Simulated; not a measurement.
Step 5 of a relaxation of a melt-quenched model of amorphous Si30N41Li3. It is a model cell: composition and starting density were chosen by hand, and all elements were melted together.

```yaml
crystal:
  lattice:
    - [9.62570, 0.00359, 0.09743]
    - [0.00359, 9.57688, 0.09838]
    - [0.09743, 0.09838, 9.25786]
  atoms:
    - { symbol: Si, position: [0.85535, 0.17933, 0.47054] }
    - { symbol: Si, position: [0.14709, 0.88527, 0.12818] }
    - { symbol: Si, position: [0.91324, 0.75160, 0.36593] }
    - { symbol: Si, position: [0.53843, 0.10150, 0.55808] }
    - { symbol: Si, position: [0.68446, 0.95708, 0.39014] }
    - { symbol: Si, position: [0.22040, 0.32515, 0.30123] }
    - { symbol: Si, position: [0.60937, 0.57412, 0.70910] }
    - { symbol: Si, position: [0.88280, 0.41345, 0.67900] }
    - { symbol: Si, position: [0.89637, 0.81378, 0.97389] }
    - { symbol: Si, position: [0.44916, 0.54502, 0.29300] }
    - { symbol: Si, position: [0.81259, 0.51971, 0.96095] }
    - { symbol: Si, position: [0.40556, 0.91112, 0.28124] }
    - { symbol: Si, position: [0.36387, 0.68110, 0.09070] }
    - { symbol: Si, position: [0.78448, 0.46700, 0.27227] }
    - { symbol: Si, position: [0.64376, 0.38026, 0.47881] }
    - { symbol: Si, position: [0.34129, 0.64935, 0.79507] }
    - { symbol: Si, position: [0.30938, 0.38881, 0.03973] }
    - { symbol: Si, position: [0.15339, 0.93288, 0.79843] }
    - { symbol: Si, position: [0.80560, 0.25902, 0.99723] }
    - { symbol: Si, position: [0.63755, 0.00846, 0.06201] }
    - { symbol: Si, position: [0.12156, 0.21255, 0.59618] }
    - { symbol: Si, position: [0.05199, 0.73935, 0.65920] }
    - { symbol: Si, position: [0.13212, 0.46600, 0.77219] }
    - { symbol: Si, position: [0.11610, 0.99844, 0.43864] }
    - { symbol: Si, position: [0.36410, 0.39671, 0.57484] }
    - { symbol: Si, position: [0.60675, 0.76146, 0.86868] }
    - { symbol: Si, position: [0.33185, 0.10724, 0.04850] }
    - { symbol: Si, position: [0.05287, 0.58497, 0.14215] }
    - { symbol: Si, position: [0.89585, 0.04399, 0.19681] }
    - { symbol: Si, position: [0.51344, 0.17278, 0.84208] }
    - { symbol: N, position: [0.71403, 0.08045, 0.52180] }
    - { symbol: N, position: [0.46180, 0.99237, 0.11120] }
    - { symbol: N, position: [0.61460, 0.51615, 0.35548] }
    - { symbol: N, position: [0.14746, 0.03658, 0.63665] }
    - { symbol: N, position: [0.13606, 0.42393, 0.15118] }
    - { symbol: N, position: [0.17964, 0.19796, 0.42510] }
    - { symbol: N, position: [0.43457, 0.52872, 0.67797] }
    - { symbol: N, position: [0.65730, 0.16401, 0.94798] }
    - { symbol: N, position: [0.18484, 0.71151, 0.11413] }
    - { symbol: N, position: [0.88679, 0.37862, 0.86288] }
    - { symbol: N, position: [0.75305, 0.79853, 0.39657] }
    - { symbol: N, position: [0.93106, 0.63765, 0.00834] }
    - { symbol: N, position: [0.22904, 0.77187, 0.71683] }
    - { symbol: N, position: [0.43049, 0.74094, 0.92613] }
    - { symbol: N, position: [0.71514, 0.86367, 0.97218] }
    - { symbol: N, position: [0.04149, 0.80840, 0.48369] }
    - { symbol: N, position: [0.41638, 0.50977, 0.11570] }
    - { symbol: N, position: [0.78139, 0.31768, 0.38036] }
    - { symbol: N, position: [0.50421, 0.28144, 0.54268] }
    - { symbol: N, position: [0.30256, 0.23915, 0.16387] }
    - { symbol: N, position: [0.94738, 0.26188, 0.60391] }
    - { symbol: N, position: [0.96518, 0.87985, 0.14552] }
    - { symbol: N, position: [0.77205, 0.40838, 0.10215] }
    - { symbol: N, position: [0.22560, 0.94879, 0.28389] }
    - { symbol: N, position: [0.00914, 0.55809, 0.67901] }
    - { symbol: N, position: [0.67398, 0.59036, 0.88054] }
    - { symbol: N, position: [0.92604, 0.14988, 0.05627] }
    - { symbol: N, position: [0.21303, 0.34244, 0.67309] }
    - { symbol: N, position: [0.48327, 0.05164, 0.72447] }
    - { symbol: N, position: [0.20375, 0.99191, 0.97415] }
    - { symbol: N, position: [0.71940, 0.45712, 0.62560] }
    - { symbol: N, position: [0.92866, 0.58569, 0.29341] }
    - { symbol: N, position: [0.58762, 0.75150, 0.68410] }
    - { symbol: N, position: [0.37480, 0.24894, 0.91798] }
    - { symbol: N, position: [0.32366, 0.45010, 0.39722] }
    - { symbol: N, position: [0.49864, 0.96642, 0.42887] }
    - { symbol: N, position: [0.24151, 0.51931, 0.89538] }
    - { symbol: N, position: [0.43558, 0.73196, 0.25585] }
    - { symbol: N, position: [0.71916, 0.03056, 0.22019] }
    - { symbol: N, position: [0.95551, 0.06402, 0.37004] }
    - { symbol: N, position: [0.99201, 0.84791, 0.81373] }
    - { symbol: Li, position: [0.42740, 0.87354, 0.63698] }
    - { symbol: Li, position: [0.08318, 0.25203, 0.05102] }
    - { symbol: Li, position: [0.59467, 0.71282, 0.46772] }
```

These are PBE, scalar-relativistic without spin-orbit coupling (plane waves to 420 eV, PAW) values and carry that method's errors. Sampling: the zone centre alone; Fermi-Dirac width 0.02 eV; no spin polarisation.

**Question.** List the forces that the calculation returns.

**Answer.** 
```
atom     Fx     Fy     Fz
----  -----  -----  -----
Si1    0.01  -0.03  -0.07
Si2   -0.04  -0.01   0.00
Si3    0.00  -0.07   0.11
Si4    0.03  -0.02   0.02
Si5   -0.04  -0.03  -0.04
Si6    0.09   0.10  -0.09
Si7    0.02   0.03  -0.05
Si8    0.14   0.04  -0.01
Si9   -0.06  -0.04   0.08
Si10   0.00   0.10  -0.04
Si11  -0.07  -0.07   0.00
Si12  -0.03  -0.01  -0.04
Si13  -0.04   0.01  -0.06
Si14   0.03   0.06   0.09
Si15   0.05   0.06   0.02
Si16   0.05   0.04  -0.04
Si17  -0.04   0.08  -0.22
Si18   0.03  -0.05   0.00
Si19   0.09   0.04  -0.06
Si20   0.05  -0.02  -0.10
Si21  -0.01  -0.05   0.10
Si22   0.03  -0.01   0.15
Si23  -0.22  -0.14   0.12
Si24   0.01   0.02  -0.09
Si25  -0.04  -0.04   0.01
Si26  -0.05   0.03   0.09
Si27   0.19  -0.06  -0.08
Si28   0.01   0.06  -0.01
Si29   0.05  -0.05  -0.02
Si30   0.09   0.08  -0.17
N31    0.01   0.00   0.11
N32   -0.09   0.04   0.07
N33    0.00  -0.04  -0.02
N34   -0.02   0.07  -0.01
N35    0.00  -0.02   0.10
N36    0.00  -0.04   0.00
N37   -0.02   0.02   0.03
N38    0.07  -0.09   0.11
N39    0.00  -0.05   0.02
N40   -0.07  -0.01   0.01
N41    0.06   0.06  -0.01
N42    0.06   0.00   0.04
N43   -0.05   0.05   0.02
N44    0.02  -0.04   0.02
N45   -0.02   0.02  -0.05
N46   -0.05   0.01  -0.09
N47    0.04  -0.04   0.04
N48    0.02  -0.03  -0.04
N49   -0.01  -0.01  -0.08
N50   -0.35  -0.07  -0.09
N51   -0.04   0.05   0.02
N52    0.05   0.03  -0.06
N53   -0.06   0.02  -0.03
N54    0.01  -0.02   0.08
N55   -0.02   0.08  -0.05
N56    0.08  -0.02  -0.01
N57   -0.02   0.11  -0.06
N58    0.16  -0.02  -0.13
N59   -0.03  -0.11   0.03
N60    0.03   0.03   0.03
N61   -0.06   0.05  -0.03
N62   -0.06   0.01  -0.01
N63    0.01  -0.05   0.01
N64   -0.09   0.01   0.18
N65    0.03   0.02   0.05
N66   -0.01   0.06  -0.01
N67    0.04  -0.05   0.09
N68    0.05  -0.03   0.09
N69   -0.06   0.00   0.05
N70    0.01   0.02   0.02
N71    0.01  -0.02  -0.14
Li72  -0.03   0.01   0.00
Li73   0.08  -0.04   0.17
Li74  -0.01   0.02  -0.02
```
(forces in eV/Å)
